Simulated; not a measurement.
**Response to strain in TiAl3**

Start from TiAl3 (space group I4/mmm, No. 139; a = 3.8459 Å, c = 8.6199 Å). Axes: x, y, z lie along a, b, c of the conventional cell.

Strains are applied to the cell and any free atomic positions relax; under biaxial strain the out-of-plane vector relaxes too.

Level of theory: PBE, spin-orbit coupling left out.

Candidates:
(a) isotropic strain +5.00 %
(b) biaxial strain −1.20 %, plane normal [001], relaxed out of plane
(c) isotropic strain −0.52 %
(d) biaxial strain +1.63 %, plane normal [001], relaxed out of plane
(e) tensor shear ε_xz = +2.49 %

Notes on the quantities. energy relative to the base: free energy F.

### Question
Order them by energy relative to the base, lowest first.

### Answer
(c) isotropic strain −0.52 % (+1.3 meV/atom), (b) biaxial strain −1.20 %, plane normal [001], relaxed out of plane (+3.9 meV/atom), (d) biaxial strain +1.63 %, plane normal [001], relaxed out of plane (+6.5 meV/atom), (e) tensor shear ε_xz = +2.49 % (+11 meV/atom), (a) isotropic strain +5.00 % (+102 meV/atom)

Without a gap, meshes like the base's 17×17×17 leave anisotropic stresses uncertain by several tenths of a GPa, and small strain energies with them. No phonon test of stability was made. The final runs are not spin-polarised.
